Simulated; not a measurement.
# A 2x2 cell of the 1x1 (100) surface of rock-salt NbC (cut with top plane C + Nb), relaxed from a rattled start

The numbers are results of PBE (plane waves to 420 eV, PAW), not measurements.

Set-up: 32 atoms, 6.8 Å thick at the start (thin: gaps and levels are the slab's own); mesh 5x5x1; 0.1 eV smearing; dipole correction on; 16 atoms held, the rest relaxed; no spin, no spin-orbit, no U.

```yaml
work_function_of_the_top_face: 3.60 eV
energy_released_by_relaxation: 0.60 eV
energy_gained_against_the_symmetric_clean_supercell: 0.000 eV
cost: very roughly 11 core-minutes
```
